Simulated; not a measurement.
Base system: Pt in the fcc (Cu type) structure (space group Fm-3m, No. 225; a = 3.9721 Å; relaxed with 0.1 eV smearing). Axes: x, y, z lie along the cube axes.

Method: DFT with PBE, PAW potentials and a 420 eV plane-wave cutoff, without spin-orbit coupling.

Perturbation: compressive biaxial strain of 2.08 % in the plane normal to [111], as in epitaxy on a mismatched substrate; the out-of-plane cell vector and the atoms relax.

Problem. Predict the new ratio −ε⊥/ε∥.

Solution. The ratio −ε⊥/ε∥ is 1.21.

No phonon test of stability was made. The final runs are not spin-polarised.
